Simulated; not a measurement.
**InAgTe2, response to strain**

Base system: InAgTe2 in the chalcopyrite structure (space group I-42d, No. 122; a = 6.5687 Å, c = 12.9994 Å). Axes: x, y, z lie along a, b, c of the conventional cell.

Strains are applied to the cell and any free atomic positions relax.

Computed with DFT with PBE, PAW potentials and a 420 eV plane-wave cutoff, spin-orbit coupling left out.

Candidates:
(a) uniaxial strain ε_zz = +0.75 %
(b) uniaxial strain ε_zz = +1.50 %
(c) uniaxial strain ε_zz = +3.00 %

Notes on the quantities. energy relative to the base: free energy F.

Order them by energy relative to the base, highest first.

(c) uniaxial strain ε_zz = +3.00 % (+4.5 meV/atom), (b) uniaxial strain ε_zz = +1.50 % (+1.1 meV/atom), (a) uniaxial strain ε_zz = +0.75 % (+0.3 meV/atom)

Stability against distortions was not tested. All final runs are without spin polarisation.
